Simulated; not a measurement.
Consider MoTe₂ (space group P6_3/mmc, No. 194; layered, stacked along the Cartesian z axis).

```
CELL_PARAMETERS angstrom
      3.43402     0.00000     0.00000
     -1.71701     2.97395     0.00000
      0.00000     0.00000    13.32941
ATOMIC_POSITIONS crystal
  Te 0.66667 0.33333 0.38621
  Te 0.33333 0.66667 0.88621
  Te 0.33333 0.66667 0.61379
  Te 0.66667 0.33333 0.11379
  Mo 0.66667 0.33333 0.75000
  Mo 0.33333 0.66667 0.25000
```

Cartesian axes are those of the cell as printed.

The values are results of PBEsol-D3(BJ) (plane waves to 420 eV, PAW, no spin-orbit coupling), not measurements.

Base values:

The shortest interatomic distance is 2.688 Å and the pressure is 0.0 kbar.

The change: the cell is compressed by 1.20 % along x with no lateral relaxation; the atoms relax in the strained cell.

Task: What happens to the energy relative to the base, shortest interatomic distance and pressure?

Result: The energy goes up by 1.6 meV/atom; the shortest interatomic distance decreases by 0.006 Å, from 2.688 Å to 2.682 Å; the pressure (mean of the normal stresses, compression positive) goes from zero to 9.0 kbar.

No phonon test of stability was made.

The program is a first-principles code.
